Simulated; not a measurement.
Start of a relaxation of (PbTe)5/(SnTe)7 rock salt (001) superlattice on PbTe:

```xyz
24
Lattice="4.6453 0.0000 0.0000 0.0000 4.6453 0.0000 0.0000 0.0000 38.5185" Properties=species:S:1:pos:R:3 pbc="T T T"
Pb     0.0000     0.0000     0.0000
Te     2.3226     2.3226     0.0000
Pb     2.3226     2.3226     3.2843
Te     0.0000     0.0000     3.2843
Pb     0.0000     0.0000     6.5687
Te     2.3226     2.3226     6.5687
Pb     2.3226     2.3226     9.8530
Te     0.0000     0.0000     9.8530
Pb     0.0000     0.0000    13.1374
Te     2.3226     2.3226    13.1374
Sn     2.3226     2.3226    16.3579
Te     0.0000     0.0000    16.3579
Sn     0.0000     0.0000    19.5146
Te     2.3226     2.3226    19.5146
Sn     2.3226     2.3226    22.6713
Te     0.0000     0.0000    22.6713
Sn     0.0000     0.0000    25.8280
Te     2.3226     2.3226    25.8280
Sn     2.3226     2.3226    28.9846
Te     0.0000     0.0000    28.9846
Sn     0.0000     0.0000    32.1413
Te     2.3226     2.3226    32.1413
Sn     2.3226     2.3226    35.2980
Te     0.0000     0.0000    35.2980
```

Level of theory: PBE (plane waves to 420 eV, PAW). Spin–orbit coupling is left out. Its k-point mesh 7×7×1, Fermi–Dirac width 0.01 eV.

Held fixed: cell quantities a, b, angles; free forces relaxed under 0.02 eV/Å.

What does it relax into, and how much energy is released?

The energy falls by 0.031 eV, and the end has space group P4/mmm, which the start had and the run cannot lower.

```xyz
24
Lattice="4.6453 0.0000 0.0000 0.0000 4.6453 0.0000 0.0000 0.0000 38.8267" Properties=species:S:1:pos:R:3 pbc="T T T"
Pb     0.0000     0.0000     0.0626
Te     2.3226     2.3226     0.0309
Pb     2.3226     2.3226     3.3338
Te     0.0000     0.0000     3.3428
Pb     0.0000     0.0000     6.6213
Te     2.3226     2.3226     6.6213
Pb     2.3226     2.3226     9.9087
Te     0.0000     0.0000     9.8997
Pb     0.0000     0.0000    13.1799
Te     2.3226     2.3226    13.2116
Sn     2.3226     2.3226    16.4295
Te     0.0000     0.0000    16.4521
Sn     0.0000     0.0000    19.6355
Te     2.3226     2.3226    19.6282
Sn     2.3226     2.3226    22.8338
Te     0.0000     0.0000    22.8376
Sn     0.0000     0.0000    26.0346
Te     2.3226     2.3226    26.0346
Sn     2.3226     2.3226    29.2354
Te     0.0000     0.0000    29.2316
Sn     0.0000     0.0000    32.4337
Te     2.3226     2.3226    32.4410
Sn     2.3226     2.3226    35.6397
Te     0.0000     0.0000    35.6171
```
